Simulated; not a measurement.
Unnamed-code run on LaNi2Ge2 (I4mm, 5 atoms in the cell): self-consistent single point.

Method of the run: LDA (PW92), default PAW files made with PBE (plane waves; the unnamed code).

```
La(NiGe)2
1.0
   -2.09844     2.09844     4.95560
    2.09844    -2.09844     4.95560
    2.09844     2.09844    -4.95560
La Ni Ge
1 2 2
Cartesian
  0.00000   0.00000   0.05000
  2.09844   0.00000   2.47780
  0.00000   2.09844   2.47780
  0.00000   0.00000   6.30957
  0.00000   0.00000   3.60163
```

Reference input (self-consistent single point, DFT, LDA (PW92), plane waves, default PAW files made with PBE): basis.ecutwfc = 30.9 Ry; kpoints.mp_grid.grid = 6 6 6; hamiltonian.xc = lda; hamiltonian.pseudopotentials = {kind: paw} (the program's default PAW files); scf.occupations.method = gaussian; scf.occupations.width = 0.0073 Ry. This run's input differs from it in these lines:

Unnamed-code input:
```diff
@@ -12,3 +12,3 @@
 basis:
-  ecutwfc: 30.9 Ry
+  ecutwfc: 12.5 Ry
 kpoints:
```

Log, with long lists cut:

```
SCF iter   1: F=—  HF=-25953.256539 eV  |F-HF|=—  |Δ(HF+E_count)|=         —  Δρ=4.44e-1  dr2=9.73e1  ethr=1.77e-3  ⟨swp⟩=5.6  Hψ=4567  notcnv=0
all-band conjugate gradients solve this SCF's bands
preconditioner: auto → LDOS
SCF iter   2: F=—  HF=-25955.786237 eV  |F-HF|=—  |Δ(HF+E_count)|=    2.53e0  Δρ=4.94e-1  dr2=1.01e2  ethr=1.77e-3  ⟨swp⟩=3.6  Hψ=4187  notcnv=0  defer=54
   [... lines left out ...]
SCF iter   8: F=—  HF=-25919.021430 eV  |F-HF|=—  |Δ(HF+E_count)|=   2.19e-4  Δρ=1.68e-4  dr2=2.68e-5  ethr=2.80e-6  ⟨swp⟩=1.5  Hψ=1319  notcnv=0  defer=60
SCF iter   9: F=—  HF=-25919.021439 eV  |F-HF|=—  |Δ(HF+E_count)|=   9.30e-6  Δρ=3.76e-5  dr2=1.05e-6  ethr=3.57e-8  ⟨swp⟩=1.7  Hψ=1440  notcnv=0  defer=60
SCF iter  10: F=—  HF=-25919.021439 eV  |F-HF|=—  |Δ(HF+E_count)|=   6.80e-8  Δρ=1.20e-5  dr2=1.30e-7  ethr=1.40e-9  ⟨swp⟩=2.0  Hψ=1644  notcnv=0  defer=60
SCF iter  11: F=-25919.021439 eV  HF=-25919.021439 eV  |F-HF|=8.80e-10  |Δ(HF+E_count)|=   1.23e-8  Δρ=9.80e-7  dr2=1.16e-9  ethr=1.33e-10  ⟨swp⟩=9.2  Hψ=4219  notcnv=0
SCF 1 converged in 11 iterations: F = -25919.021439 eV  dr2 = 1.16e-9
Free energy (F): -25919.021439 eV
Internal energy: -25918.999490 eV  (E = F + TS)
E sigma→0 (E₀):  -25919.010464 eV
Entropy (-TS):   -0.021949 eV (-4.390 meV/atom)
Fermi energy:    12.938344 eV
--- Forces (eV/Å), atoms counted from 1 ---
  atom   1  La    -0.00000000     0.00000000    -0.09525510
  atom   2  Ni    -0.00000000    -0.00000000    -0.13567816
  atom   3  Ni     0.00000000    -0.00000000    -0.13567816
  atom   4  Ge     0.00000000    -0.00000000    -4.03785191
  atom   5  Ge    -0.00000000    -0.00000000     4.40428080
--- Stress (GPa, compression-positive) ---
       20.310428       0.000000      -0.000000
        0.000000      20.310428       0.000000
       -0.000000       0.000000      12.664980
  P = ⅓ Tr σ = 17.7619 GPa (177.619 kbar)
  The stress holds the Pulay correction. Without it, at fixed plane waves, as pw.x and ABINIT print it: P = -1009.7243 GPa
```

The run converged in 11 iterations. Against the reference run the free energy rises by 27.8 eV/atom, the pressure goes from -6.92 to 17.76 GPa and the largest force goes from 0.235 to 4.404 eV/Å.

The starting cell comes from a database of computed structures (which also holds hypothetical and non-ambient phases and stackings), without a prior relaxation at this level. Its lattice was rescaled by up to half a per cent. One atom was moved a little off its site on purpose. Spin polarisation is off. The forces above 1 eV/Å come from the low cutoff, not from the geometry: at the reference cutoff the largest is 0.235 eV/Å. The unnamed code's pressure includes its estimate of the finite-basis (Pulay) stress. Without the estimate this run gives -1009.72 GPa. The cutoff lies below the one recommended for these files.
